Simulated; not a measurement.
This input is the reference run, a 16-atom supercell of TaC in the rock salt structure (space group Fm-3m, No. 225) at its relaxed geometry, computed with Kohn–Sham DFT with the PBE functional, run with PAW and 420 eV plane waves, no spin-orbit coupling, earlier PAW set:

Input:
```yaml
crystal:
  lattice:
    - [0, 4.4758864198, 4.4758864198]
    - [4.4758864198, 0, 4.4758864198]
    - [4.4758864198, 4.4758864198, 0]
  atoms:
    - { symbol: C, position: [0, 0, 0] }
    - { symbol: C, position: [0, 0, 0.5] }
    - { symbol: C, position: [0, 0.5, 0] }
    - { symbol: C, position: [0, 0.5, 0.5] }
    - { symbol: C, position: [0.5, 0, 0] }
    - { symbol: C, position: [0.5, 0, 0.5] }
    - { symbol: C, position: [0.5, 0.5, 0] }
    - { symbol: C, position: [0.5, 0.5, 0.5] }
    - { symbol: Ta, position: [0.25, 0.25, 0.25] }
    - { symbol: Ta, position: [0.25, 0.25, 0.75] }
    - { symbol: Ta, position: [0.25, 0.75, 0.25] }
    - { symbol: Ta, position: [0.25, 0.75, 0.75] }
    - { symbol: Ta, position: [0.75, 0.25, 0.25] }
    - { symbol: Ta, position: [0.75, 0.25, 0.75] }
    - { symbol: Ta, position: [0.75, 0.75, 0.25] }
    - { symbol: Ta, position: [0.75, 0.75, 0.75] }
basis: { ecutwfc: 420, ecutrho_ratio: 4, xc_grid: 2, fft_grid_basis: typed }
kpoints: { mp_grid: { grid: [7, 7, 7] } }
hamiltonian:
  xc: pbe
  dispersion: none
  pseudopotentials: { paw: { folder: ./paw }, kind: paw }
scf: { occupations: { method: fermi_dirac, width: 0.05 }, convergence: { dr2_threshold: 0.0000000016 } }
output: { forces: true, stress: true }
checkpoint: { write: state.ck, write_every: 1000 }
```

Task: Write the input for this change: one C atom is replaced by Ta, atoms relaxed at fixed cell, starting from a slightly rattled geometry.

Result: 
Input:
```yaml
crystal:
  lattice:
    - [0, 4.4758864198, 4.4758864198]
    - [4.4758864198, 0, 4.4758864198]
    - [4.4758864198, 4.4758864198, 0]
  atoms:
    - { symbol: Ta, position: [-0.0043302493, -0.0037718681, 0.0032896602] }
    - { symbol: C, position: [-0.0012106223, -0.000885262, 0.5004884705] }
    - { symbol: C, position: [-0.0021290552, 0.5053256341, -0.0016679008] }
    - { symbol: C, position: [0.0003777811, 0.502371907, 0.5008612865] }
    - { symbol: C, position: [0.5005854458, -0.002551751, 0.0023150461] }
    - { symbol: C, position: [0.498692287, -0.0054712983, 0.5044073499] }
    - { symbol: C, position: [0.4982622446, 0.5041859908, 0.0045781016] }
    - { symbol: C, position: [0.50503957, 0.4977711065, 0.4971957825] }
    - { symbol: Ta, position: [0.2480624384, 0.2477702796, 0.2496779952] }
    - { symbol: Ta, position: [0.2538382107, 0.2475470109, 0.7489479978] }
    - { symbol: Ta, position: [0.2401820133, 0.7557031827, 0.2462282684] }
    - { symbol: Ta, position: [0.2447551223, 0.7590978533, 0.7549855682] }
    - { symbol: Ta, position: [0.7503479923, 0.2489489261, 0.2475059982] }
    - { symbol: Ta, position: [0.7495953204, 0.2416197668, 0.7552102318] }
    - { symbol: Ta, position: [0.7474364771, 0.7469972696, 0.2521194539] }
    - { symbol: Ta, position: [0.7425277502, 0.750214113, 0.7495536696] }
basis: { ecutwfc: 420, ecutrho_ratio: 4, xc_grid: 2, fft_grid_basis: typed }
kpoints: { mp_grid: { grid: [7, 7, 7] } }
hamiltonian:
  xc: pbe
  dispersion: none
  pseudopotentials: { paw: { folder: ./paw }, kind: paw }
scf: { occupations: { method: fermi_dirac, width: 0.05 }, convergence: { dr2_threshold: 0.0000000016 } }
relax: { f_tol: 0.02, max_steps: 45 }
output: { forces: true, stress: true }
checkpoint: { write: state.ck, write_every: 1000 }
```
This is the input that was run; other choices of cell and start would serve too.

The cell is small, so the values are those of an ordered compound at a high defect concentration; dilute-limit values will differ. The final runs are not spin-polarised. The defect cell is not spin-polarised.
